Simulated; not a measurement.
# YNbN3: pressure series

The parent structure is a hypothetical crystal, YNbN3, made by putting these elements on the sites of a known structure type (space group R3c, No. 161; a = 5.631 Å, c = 14.307 Å (hexagonal axes); weakly magnetic (sensitive to the mesh)).

Cell and atoms are relaxed at each pressure.

The values are results of PBE, no spin-orbit coupling, not measurements.

```json
[
 {"case": "base", "c/a ratio": "2.541", "lattice parameter a": "5.631 Å"},
 {"case": "pressure −1 GPa", "c/a ratio": "2.548", "lattice parameter a": "5.638 Å"},
 {"case": "pressure 0.3 GPa", "c/a ratio": "2.539", "lattice parameter a": "5.629 Å"},
 {"case": "pressure 0.7 GPa", "c/a ratio": "2.535", "lattice parameter a": "5.626 Å"},
 {"case": "pressure 1.5 GPa", "c/a ratio": "2.529", "lattice parameter a": "5.621 Å"},
 {"case": "pressure 3 GPa", "c/a ratio": "(withheld)", "lattice parameter a": "5.612 Å"},
 {"case": "pressure 5 GPa", "c/a ratio": "2.504", "lattice parameter a": "(withheld)"},
 {"case": "pressure 7.5 GPa", "c/a ratio": "(withheld)", "lattice parameter a": "5.587 Å"},
 {"case": "pressure 10 GPa", "c/a ratio": "(withheld)", "lattice parameter a": "5.574 Å"}
]
```

### Question
Complete the table.

### Answer

- pressure 3 GPa, c/a ratio: 2.518
- pressure 5 GPa, lattice parameter a: 5.600 Å
- pressure 7.5 GPa, c/a ratio: 2.486
- pressure 10 GPa, c/a ratio: 2.469

Other magnetic orders were not ruled out. Load acts through the strain it causes; cell and atoms are relaxed under it. Whether these cells are dynamically stable was not tested. No other phases were tried under pressure.
